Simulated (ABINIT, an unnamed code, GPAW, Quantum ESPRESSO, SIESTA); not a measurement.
Code comparison for YP (Fm-3m, 2 atoms in the cell)

Self-consistent single point.

```
CELL_PARAMETERS angstrom
      0.00000     2.84070     2.84070
      2.84070     0.00000     2.84070
      2.84070     2.84070     0.00000
ATOMIC_POSITIONS crystal
  Y  0.00000 0.00000 0.00000
  P  0.50000 0.50000 0.50000
```

All programs got the same cell, k-point mesh and kind of occupations (in the unnamed code's words: kpoints.mp_grid.grid = 13 13 13; scf.occupations.method = gaussian; scf.occupations.width = 0.272 eV); potentials, basis and cutoffs are each program's usual ones.

```csv
code,model,pressure (GPa),k-points,cutoff
unnamed code,"LDA (PW92), PAW files made with PBE",-5.57,84,default
GPAW,"LDA (Perdew-Wang 92), GPAW PAW datasets LDA (gpaw-data 1.0.1)",-5.74,84,600 eV
SIESTA,"LDA PW92, numerical atomic orbitals DZP, PseudoDojo LDA standard norm-conserving potentials (rewritten from UPF to PSML)",-6.16,1099,grid 300 Ry
ABINIT,"LDA (PW92), norm-conserving pseudopotentials (PseudoDojo nc-sr-04 LDA standard)",-5.64,84,36 Ha
Quantum ESPRESSO,"LDA (PW92), PseudoDojo standard norm-conserving (LDA) pseudopotentials",-5.63,84,75 Ry
```

The spread over the programs that give each value: pressure within 0.59 GPa.

The starting cell comes from a database of computed structures (which also holds hypothetical and non-ambient phases and stackings), without a prior relaxation at this level. On the unnamed code's run: In the base run, with a pressure of about -6 GPa the cell is away from its equilibrium volume at this level.

Q: Why do the programs differ, and what cannot be compared?

A: Differences of this kind can come from the potentials, where these differ, and from what each basis and cutoff leave unconverged. The zero of total energies and Fermi levels follows the potentials and each program's conventions, so they are not compared here. SIESTA uses small atom-centred bases, whose incompleteness enters pressures, forces and empty levels differently from a plane-wave cutoff. The unnamed code's pressure is given at a fixed set of plane waves, as the other plane-wave codes print theirs. The programs reduce the same mesh by symmetry to different extents, which changes the work and not the result.

Left out of this page: Elk and FLEUR (not drawn, or without a comparable value).

The unnamed code is an electronic-structure program.

Keys are those of the unnamed code.
